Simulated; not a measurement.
SnS2 on SnS2 on SnS2 (SnS2 octahedral (1T); facing atoms over hollows or bridges), space group P-3m1.

The geometry comes from a PBE+D3(BJ) relaxation.

```xyz
9
Lattice="3.6643 0.0000 0.0000 -1.8321 3.1734 0.0000 0.0000 0.0000 33.0800" Properties=species:S:1:pos:R:3 pbc="T T T"
S      1.8321     1.0578     9.1199
Sn     0.0000     0.0000    10.6030
S      0.0000     2.1156    12.0832
S      0.0000     0.0000    15.0614
Sn     0.0000     2.1156    16.5402
S      1.8321     1.0578    18.0191
S      0.0000     2.1156    20.9965
Sn     1.8321     1.0578    22.4768
S     -1.8321     3.1734    23.9599
```

Level of theory: PBE+D3(BJ) with spin-orbit coupling (plane waves to 420 eV, PAW).  Its k-point mesh 9×9×1, Fermi–Dirac width 0.01 eV. A dipole correction is on.

Q: List the levels next to the gap at Γ, from the top of the valence band over all sampled k-points (the table ends after a fixed count of bands, which can cut a degenerate set).

A: 
```
band  E − E_v (eV)
----  ------------
v8          -0.211
v7          -0.211
v6          -0.181
v5          -0.181
v4          -0.164
v3          -0.164
v2          -0.135
v1          -0.135
c1           2.069
c2           2.069
c3           2.502
c4           2.502
c5           2.935
c6           2.935
c7           3.652
c8           3.652
```
